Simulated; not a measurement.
Results of r²SCAN0 (plane waves, PAW) for GeS2 (I-42d, No. 122, 6 atoms in the cell; start mp-7582).

Run with plane-wave cutoff 520 eV, 6×6×6 k mesh, Fermi–Dirac smearing 0.01 eV, scalar-relativistic PAW data made under PBE.

Cell (relaxed with PBEsol):

GeS2 is taken in the tetragonal space group I-42d (No. 122), Pearson symbol tI12. Lattice parameters: a = b = 5.595 Å, c = 9.000 Å, α = β = γ = 90.00°. Ge on 4a is coordinated by 4 S at 2.232 Å (tetrahedral). S on 8d is surrounded by 2 Ge at 2.232 Å (bent). (Neighbours: up to the widest gap in distance over summed covalent radii, below 1.35, at either atom.)
(The calculation used a cell of 6 atoms; values per cell refer to that cell.)

Problem. Estimate the band gap and smallest direct gap on the k points sampled that the calculation returns.

Solution. 
* **band gap**: 4.45 eV (on the SCF k mesh) (indirect)
* **smallest direct gap on the k points sampled**: 4.74 eV

Note: cell and atoms aren't relaxed at this level (largest force component 0.43 eV/Å, pressure -1.4 GPa).

Spin–orbit coupling is not included.

Computed values are for the static lattice.

Cost on a shared machine: roughly 6 core-minutes.

A start named mp-… is a Materials Project structure, which need not be a measured phase.

The program is a quantum-chemistry and plane-wave code.
